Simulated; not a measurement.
We look at the energy of one form of FeS2 over another. The value is E(A) − E(B), in meV per atom.

A: FeS2 (Fm-3m), 12 atoms in the cell; this is a structure built by hand that this text hasn't matched to a measured one; metallic (partly filled levels) with PBE; spin state with PBE: no moments, k-point mesh 6×6×6 on the run's own vectors.
```
FeS2
1.0
    5.46417     0.00000     0.00000
    0.00000     5.46417     0.00000
    0.00000     0.00000     5.46417
Fe S
4 8
Cartesian
  0.00000   0.00000   0.00000
  2.73209   0.00000   2.73209
  0.00000   2.73209   2.73209
  2.73209   2.73209   0.00000
  1.36577   1.36577   1.36577
  1.36631   4.09840   4.09786
  4.09840   4.09786   1.36631
  4.09786   1.36631   4.09840
  4.09840   4.09840   4.09840
  4.09786   1.36577   1.36631
  1.36577   1.36631   4.09786
  1.36631   4.09786   1.36577
```

B: FeS2 (Pa-3), 12 atoms in the cell; spin state with PBE: no moments, k-point mesh 6×6×6 on the run's own vectors.
```
FeS2
1.0
    5.34721     0.00000     0.00000
    0.00000     5.34721     0.00000
    0.00000     0.00000     5.34721
Fe S
4 8
Direct
  0.00000   0.00000   0.00000
  0.50000   0.00000   0.50000
  0.00000   0.50000   0.50000
  0.50000   0.50000   0.00000
  0.38235   0.38235   0.38235
  0.11765   0.61765   0.88235
  0.61765   0.88235   0.11765
  0.88235   0.11765   0.61765
  0.61765   0.61765   0.61765
  0.88235   0.38235   0.11765
  0.38235   0.11765   0.88235
  0.11765   0.88235   0.38235
```

Computed with an electronic-structure code (plane waves, PAW), its PAW set soft_1, cutoff 420 eV. The structures are at rest with PBE+D3(BJ). Neutral cells; Fermi-Dirac smearing of at most 0.05 eV in the solids, energies taken to zero width. Space groups of crystals are read within 0.01 Å. No zero-point or thermal terms. The structures are the rest points that the relaxations reached, not proven lowest. The d electrons get no Hubbard U. No phonons were computed, so the higher form may be unstable once its symmetry is let go.

**Question.** Predict the value from PBE+D3(BJ).

**Answer.** 506 meV/atom for A less B, so FeS2 (Pa-3) (B) lies lower.

The program is a quantum-chemistry and plane-wave code.
